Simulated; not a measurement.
Starting structure for a constructed model of the (000-1) surface of 4H silicon carbide, C-terminated, 2x2 Si adatom at T4 (bottom of the slab: 4 H on 4 bottom sites).

```
CELL_PARAMETERS angstrom
      6.18818     0.00000     0.00000
     -3.09409     5.35912     0.00000
      0.00000     0.00000    27.50000
ATOMIC_POSITIONS crystal
  Si 0.33333 0.16667 0.34659
  Si 0.83333 0.16667 0.34659
  Si 0.33333 0.66667 0.34659
  Si 0.83333 0.66667 0.34659
  C  0.00000 0.00000 0.36965
  C  0.50000 0.00000 0.36965
  C  0.00000 0.50000 0.36965
  C  0.50000 0.50000 0.36965
  Si 0.00000 0.00000 0.43870
  Si 0.50000 0.00000 0.43870
  Si 0.00000 0.50000 0.43870
  Si 0.50000 0.50000 0.43870
  C  0.16667 0.33333 0.46150
  C  0.66667 0.33333 0.46150
  C  0.16667 0.83333 0.46150
  C  0.66667 0.83333 0.46150
  Si 0.16667 0.33333 0.53076
  Si 0.66667 0.33333 0.53076
  Si 0.16667 0.83333 0.53076
  Si 0.66667 0.83333 0.53076
  C  0.00000 0.00000 0.55382
  C  0.50000 0.00000 0.55382
  C  0.00000 0.50000 0.55382
  C  0.50000 0.50000 0.55382
  Si 0.00000 0.00000 0.62286
  Si 0.50000 0.00000 0.62286
  Si 0.00000 0.50000 0.62286
  Si 0.50000 0.50000 0.62286
  C  0.33333 0.16667 0.64567
  C  0.83333 0.16667 0.64567
  C  0.33333 0.66667 0.64567
  C  0.83333 0.66667 0.64567
  H  0.33333 0.16667 0.29277
  H  0.83333 0.16667 0.29277
  H  0.33333 0.66667 0.29277
  H  0.83333 0.66667 0.29277
  Si 0.50000 0.00000 0.70723
```

Calculation: PBE (plane waves to 420 eV, PAW).

Model: 37-atom slab, 11.4 Å thick at the start with caps and adatoms (thin: gaps and levels are the slab's own), 5x5x1 mesh, Fermi-Dirac 0.025 eV, dipole correction, 8 atoms held, the rest relaxed; symmetry of the start imposed; no spin (no spin-polarised run to compare, though such a face may carry moments), no spin-orbit, no U. Held atoms (counted from 1): 1, 2, 3, 4, 5, 6, 7, 8.

Q: Which atoms move most when this structure relaxes, how far, and what energy is gained?

A: the energy falls by 1.71 eV. In PBE it lies 0.29 eV a 1x1 cell over the lowest computed structure of the same composition (2x2 Si adatom at H3). Moves over a fifth of the largest (Å, atoms counted from 1):

```
atom     Δx     Δy     Δz
----  -----  -----  -----
Si37   0.00   0.00  -0.42
Si26   0.00   0.00  -0.32
C22    0.00   0.00  -0.21
Si25   0.00  -0.01   0.16
Si27  -0.01   0.01   0.16
Si28   0.01   0.01   0.16
C29    0.11  -0.06   0.00
C30   -0.11  -0.06   0.00
C31    0.00   0.12   0.00
C32    0.00   0.00  -0.09
```

Path of the relaxation:

```json
[
 {"step": "1", "E − E_final (eV)": "1.714"},
 {"step": "2", "E − E_final (eV)": "0.490"},
 {"step": "3", "E − E_final (eV)": "0.030"},
 {"step": "4", "E − E_final (eV)": "0.006"},
 {"step": "5", "E − E_final (eV)": "0.001"},
 {"step": "6", "E − E_final (eV)": "0.000"},
 {"step": "7", "E − E_final (eV)": "0.000"}
]
```
